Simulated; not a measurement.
We consider rock-salt LaS, described by HSE06 (PAW).

Numerical settings: plane-wave cutoff 460 eV, 8×8×8 k mesh, Fermi–Dirac smearing 0.05 eV, scalar-relativistic PAW data made under PBE.

Results at a series of volumes:

| V (Å³/atom) | E − E_lowest (meV/atom) | P (GPa) |
|---|---|---|
| 23.895 | 17.83 | 4.92 |
| 24.524 | 3.85 | 2.26 |
| 24.950 | 0.00 | 0.66 |
| 25.782 | 3.88 | -2.07 |
| 26.410 | 15.56 | -3.84 |

Problem. Fit the third-order Birch–Murnaghan equation and give B0 and B′.

Solution. V0 = 25.137 Å³/atom, B0 = 86.7 GPa, B′ = 4.5 (fit to the energies at full precision).

Note: only the volume was varied; the cell was held in the cubic rock-salt structure, which has no other free parameter.

Spin–orbit coupling is not included.

The computed numbers hold no vibrational or temperature effects.

Cost on a shared machine: around 14 core-minutes (rough).
